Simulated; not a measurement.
For L1₂ (Cu3Au-type) Pt₃Co, PBEsol (PAW) gives:

| Quantity | Result |
|---|---|
| lattice parameter a | 3.830 Å |
| bulk modulus | 265 GPa |
| magnetic moment on the Co site (within its sphere) | 1.92 μB |

Question: What does PBE0 (plane waves, PAW) give for the same quantities?

Answer: 
- lattice constant a: 3.882 Å (increases by 1.4 %)
- bulk modulus: 219 GPa (drops by 17 %) from the fit of energies; the fit of pressures gives 228 GPa
- magnetic moment on the Co site (within its sphere): 2.49 μB (rises by 0.57 μB)

Changes are worked out from the printed values.

Unless a cell is named, each level is at its own relaxed cell (PBEsol 14.05, PBE0 14.62 Å³/atom).

Levels without +SOC leave out spin–orbit coupling, which shifts energies and cells of such heavy elements.

Spin-polarised runs: PBEsol (parallel moments), PBE0 (parallel moments).

The program's density-functional and Hartree–Fock values are scalar-relativistic unless marked +SOC, with PAW data made under PBE.
